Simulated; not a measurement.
## Nb, response to strain

The parent structure is Nb in the bcc (W type) structure (space group Im-3m, No. 229; a = 3.304 Å; relaxed with 0.1 eV smearing).

Strains are applied to the cell and any free atomic positions relax.

All numbers come from r2SCAN, without spin-orbit coupling.

Candidates:
(a) isotropic strain −3.00 %
(b) isotropic strain −2.50 %
(c) isotropic strain −1.50 %
(d) isotropic strain −1.00 %
(e) isotropic strain −2.00 %

Notes on the quantities. energy relative to the base: free energy F.

Problem. Estimate the energy of each relative to the base, in meV/atom, and list them from the highest down.

Solution. (a) isotropic strain −3.00 % (+86 meV/atom), (b) isotropic strain −2.50 % (+59 meV/atom), (e) isotropic strain −2.00 % (+37 meV/atom), (c) isotropic strain −1.50 % (+21 meV/atom), (d) isotropic strain −1.00 % (+9.0 meV/atom)

No phonon test of stability was made. The final runs are not spin-polarised.
